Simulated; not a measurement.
**Response to strain in Hf**

The parent structure is Hf in the hcp (Mg type) structure (space group P6_3/mmc, No. 194; a = 3.204 Å, c = 5.073 Å; relaxed with 0.1 eV smearing). Axes: x lies along a and z along c of the hexagonal cell.

Strains are applied to the cell and any free atomic positions relax; under biaxial strain the out-of-plane vector relaxes too; under stress the whole cell relaxes.

Method: PBE (PAW; 420 eV plane waves; no spin-orbit coupling).

Notes on the quantities. pressure: mean of the normal stresses, compression positive.

| case | volume per atom | pressure | space group |
|---|---|---|---|
| base | 22.55 Å³ | 0.0 GPa | P6_3/mmc (No. 194) |
| biaxial strain −2.42 %, plane normal [001], relaxed out of plane | 21.85 Å³ | 3.5 GPa | P6_3/mmc (No. 194) |
| biaxial strain −0.85 %, plane normal [001], relaxed out of plane | 22.30 Å³ | 1.2 GPa | P6_3/mmc (No. 194) |
| biaxial strain −0.68 %, plane normal [001], relaxed out of plane | 22.35 Å³ | 0.9 GPa | P6_3/mmc (No. 194) |
| biaxial strain +0.51 %, plane normal [001], relaxed out of plane | 22.70 Å³ | -0.7 GPa | P6_3/mmc (No. 194) |
| uniaxial strain ε_yy = −2.44 % | 22.00 Å³ | 2.7 GPa | Cmcm (No. 63) |
| uniaxial strain ε_zz = +0.72 % | 22.71 Å³ | -0.8 GPa | P6_3/mmc (No. 194) |
| uniaxial stress, 5 GPa compression along x | 22.20 Å³ | – | Cmcm (No. 63) |
| tensor shear ε_xz = −1.50 % | 22.54 Å³ | 0.0 GPa | C2/c (No. 15) |
| tensor shear ε_xz = −3.81 % | 22.52 Å³ | 0.1 GPa | C2/c (No. 15) |

Stability under load was not tested beyond the relaxation. The final runs are not spin-polarised.
